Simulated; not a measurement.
## RbBr, response to strain

The reference is RbBr in the rock salt structure (space group Fm-3m, No. 225; a = 6.843 Å). Axes: x, y, z lie along the cube axes.

Strains are applied to the cell and any free atomic positions relax; under biaxial strain the out-of-plane vector relaxes too.

Computed with plane-wave PAW DFT at the PBEsol level (unnamed code 420 eV), no SOC.

Notes on the quantities. pressure: mean of the normal stresses, compression positive.

| variant | ratio −ε⊥/ε∥ | pressure |
|---|---|---|
| base | – | 0.01 GPa |
| biaxial strain −2.50 %, plane normal [111], relaxed out of plane | 1.15 | 0.31 GPa |
| biaxial strain −2.08 %, plane normal [111], relaxed out of plane | 1.16 | 0.26 GPa |
| biaxial strain −1.67 %, plane normal [111], relaxed out of plane | 1.17 | 0.20 GPa |
| biaxial strain −0.83 %, plane normal [111], relaxed out of plane | 1.20 | 0.10 GPa |
| biaxial strain +0.42 %, plane normal [111], relaxed out of plane | – | -0.05 GPa |
| biaxial strain +0.83 %, plane normal [111], relaxed out of plane | 1.14 | -0.09 GPa |
| biaxial strain +1.67 %, plane normal [111], relaxed out of plane | 1.17 | -0.18 GPa |
| biaxial strain +2.08 %, plane normal [111], relaxed out of plane | 1.19 | -0.23 GPa |
| biaxial strain +2.50 %, plane normal [111], relaxed out of plane | 1.20 | -0.27 GPa |

Stability against distortions was not tested.
